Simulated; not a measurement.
Take Cr₂GeC (space group P6_3/mmc, No. 194; a = 2.8986 Å, c = 11.8915 Å; non-magnetic; a cell from a computed database, its experimental status unchecked) as the base. Axes: x lies along a and z along c of the hexagonal cell.

Computed with an electronic-structure code, PBEsol, PAW, cutoff 420 eV, no spin-orbit coupling.

Now apply this change: every lattice vector is stretched by 1.28 %, atoms relaxed at fixed cell.

Question: Predict the stress tensor and what it implies for the stiffness.

Answer: Stress of the strained cell less that of the base (GPa, compression positive):
```
   -7.6     0.0     0.0
    0.0    -7.6     0.0
    0.0     0.0    -7.8
```

Then B = −ΔP/(ΔV/V₀) with ΔV/V₀ = 0.0389 gives secant stiffness values (nonlinear terms included at this strain): B (at held cell shape, above the free-shape value) ≈ 196 GPa.

As a check, the harmonic strain energy −½ V₀ Δσ:ε is 9.9 meV/atom; the computed energy rise is 10 meV/atom.

Whether these cells are dynamically stable was not tested. Seeded moments were not kept for the base. The final runs are not spin-polarised. Cr2GeC has a high density of states at the Fermi level and may be magnetic at this level.
